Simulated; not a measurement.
A structure of HfS2 on ZrS2 (ZrS2 octahedral (1T); HfS2 octahedral (1T); facing atoms over hollows or bridges; layers strained to one cell) off equilibrium:

```xyz
6
Lattice="3.6489 0.0000 0.0000 -1.8245 3.1601 0.0000 0.0000 0.0000 26.9000" Properties=species:S:1:pos:R:3 pbc="T T T"
S      1.8245     1.0534     9.0000
Zr     0.0000     0.0000    10.4500
S      0.0000     2.1067    11.9000
S      0.0000     0.0000    15.0000
Hf     1.8245     1.0534    16.4500
S      0.0000     2.1067    17.9000
```

All values below come from PBE+D3(BJ) (plane waves to 420 eV, PAW). No spin–orbit coupling. Its k-point mesh 9×9×1, Fermi–Dirac width 0.01 eV. A dipole correction is on.

Q: What forces act on the atoms (eV/Å, in the order given)?

A: 
| atom | Fx | Fy | Fz |
|---|---|---|---|
| S1 | 0.000 | 0.000 | -0.085 |
| Zr2 | 0.000 | 0.000 | 0.041 |
| S3 | 0.000 | 0.000 | 0.105 |
| S4 | 0.000 | 0.000 | 0.088 |
| Hf5 | 0.000 | 0.000 | -0.042 |
| S6 | 0.000 | 0.000 | -0.109 |
